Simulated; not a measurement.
# What biaxial strain +1.50 %, plane normal [001], relaxed out of plane does to CaO

The parent structure is CaO in the rock salt structure (space group Fm-3m, No. 225; a = 4.767 Å). Axes: x, y, z lie along the cube axes.

Now apply this change: tensile biaxial strain of 1.50 % in the plane normal to [001], as in epitaxy on a mismatched substrate; the out-of-plane cell vector and the atoms relax.

All numbers come from Kohn–Sham DFT with the PBEsol functional, run with PAW and 420 eV plane waves, no spin-orbit coupling. k-mesh 12×12×12 (Γ-centred); smearing 0.05 eV (Fermi–Dirac).

- Volume per atom: 13.85 Å³ (base 13.54 Å³)
- Space group: I4/mmm (No. 139) (base Fm-3m (No. 225))
- Shortest interatomic distance: 2.366 Å (base 2.384 Å)
- Energy relative to the base (free energy F): +4.6 meV/atom
- Pressure (mean of the normal stresses, compression positive): -23.2 kbar (base 0.0 kbar)
- Band gap: 3.47 eV (base 3.54 eV)
- Gap character: indirect, Γ → M
- Smallest direct gap: 3.91 eV (base 3.92 eV)
- Electron mass: 1.4 mₑ along k, 0.43 mₑ across (at M) (base 1.4 mₑ along k, 0.42 mₑ across (at X))
- Hole mass: 0.34 mₑ out of plane, 2.9 mₑ in plane (at Γ)
- Valence-band top at Γ (three highest levels, from the VBM): 0.00, -0.06, -0.06 eV (base 0.00, 0.00, 0.00 eV)
- Out-of-plane strain: -0.75 %
- Ratio −ε⊥/ε∥: 0.50

Masses are band curvatures over ±0.01 Å⁻¹ around the edge. Along k means along the line from Γ to the band edge. Whether these cells are dynamically stable was not tested. k-point labels follow each cell's own Brillouin zone.
